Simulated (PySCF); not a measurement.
PySCF 2.14.0, MP2 (frozen core)/cc-pvdz: [SiH3]C1=C[Si@@H](Cl)C(Cl)=C1, 14 atoms. The geometry is a generated start, not checked to be a minimum at this level.

| Quantity | Result |
|---|---|
| task | mp2 |
| basis | cc-pvdz |
| two-electron scheme | exact four-centre integrals |
| frozen core | true |
| mf.init_guess | minao (default) |
| mf.DIIS | CDIIS (default) |
| mf.diis_space | 8 (default) |
| mf.conv_tol | 1e-09 (default) |
| basis functions (reference run) | 158 |

On 4 threads, 1 BLAS thread. Build: conda-forge: OpenMP (GNU), OpenBLAS with its own threads, libcint, Libxc. One run each, on a shared machine, so no times are given.

Values of mol.max_memory tried: 8000 MB, 4000 MB, 2000 MB, 1000 MB, 500 MB, 300 MB, 200 MB.

What happens as the memory setting falls?

It runs down to 200 MB, the lowest tried, with the same result. At 8000 MB: SCF integrals in memory, transformation in memory. From 500 MB down: direct SCF, transformation through a file.

```json
[
 {"mol.max_memory": "8000 MB", "path": "SCF integrals in memory, transformation in memory", "peak memory": "0.98 GiB"},
 {"mol.max_memory": "4000 MB", "path": "SCF integrals in memory, transformation in memory", "peak memory": "0.98 GiB"},
 {"mol.max_memory": "2000 MB", "path": "SCF integrals in memory, transformation in memory", "peak memory": "0.98 GiB"},
 {"mol.max_memory": "1000 MB", "path": "SCF integrals in memory, transformation in memory", "peak memory": "0.98 GiB"},
 {"mol.max_memory": "500 MB", "path": "direct SCF, transformation through a file", "peak memory": "0.68 GiB"},
 {"mol.max_memory": "300 MB", "path": "direct SCF, transformation through a file", "peak memory": "0.68 GiB"},
 {"mol.max_memory": "200 MB", "path": "direct SCF, transformation through a file", "peak memory": "0.68 GiB"}
]
```

Peak memory is the kernel's count for the largest process, libraries included and scratch files not. The peak passes the setting at 1000 MB, 500 MB, 300 MB, 200 MB: it is no hard cap. MP2's transformation through a file may take 2000 MB even at lower settings.
